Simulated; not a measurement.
Structure of amorphous Al42O63 on silicon (001) (periodic cell): The first 64 atoms are the crystal; the cell repeats, so the film has two interfaces. The lateral cell is the crystal's; the film's thickness and make-up were set by hand, and it can trade atoms with the crystal's faces.

The film was packed at random, melted and quenched on the CHGNet potential while the crystal's atoms were held, annealed with the faces free, and all was then relaxed with DFT (PBE). O atoms were pushed apart under 1.9 Å during the dynamics, to hinder bonds among them. The hot cell started wider than the set density and was brought back towards it in steps. It is the lowest in DFT energy of 4 quenches. It is a model cell: composition and starting density were chosen by hand. No dispersion term was used.

Method: r2SCAN, scalar-relativistic without spin-orbit coupling (plane waves to 500 eV, PAW). Sampling: the zone centre alone; Fermi-Dirac width 0.01 eV; collinear spin, started from moments on atoms (the moments died out). The PBE geometry was kept and not relaxed again with r2SCAN, under which force components reach at least 0.35 eV/Å. The crystal spans z = 0.2 to 10.2 Å (c = 21.7 Å).

Cooling (nominally 900 K/ps over its main leg) ran many orders faster than in experiment, which tends to leave more defects and strain. One small periodic cell is one sample of the glass; other quenches scatter about these values.

log10 of the states by slice (weights in the atoms' Voronoi cells, binned by the atoms' height, so slices without atoms are blank; states per eV and 1 Å slice, plus 0.01; Gaussian width 0.15 eV), x = z in Å, y = E - EF in eV:

```
|8878880888766555566777|
|8868880887766555556676|
|8867880887765545556676|
|8877770877665444456676|
|7767770777654323345566|
|6656770777653211123345|
|5565660666532100012234|
|6675650443321000012354|
|7655550454422100012365|
|6656660666654211112344|
|7767760676765433233556|
|8777770676654455343566|
|8877870787655677565666|
|8878990888766566566775|
|8878990998766433355675|
|8878880887665321234565|
|8878880887665421235566|
|8878880888766422446776|
|8878880887766422446666|
|8878880987777543235566|
|8978880997788754334566|
|8878880887787876444466|
|8878880887797888665566|
|8878990987797889787677|
|8878990987798999788787|
|8878880887798999899897|
|8767780887898999999898|
```
Scale: ten equal steps from -2.000 (start of '0') to 0.9712 (end of '9'), in the order '0123456789'; x runs from 0.493 to 21.2, y from -5.00 (bottom) to 1.50 (top).

The film has filled gap states; no band offsets are read from this model.
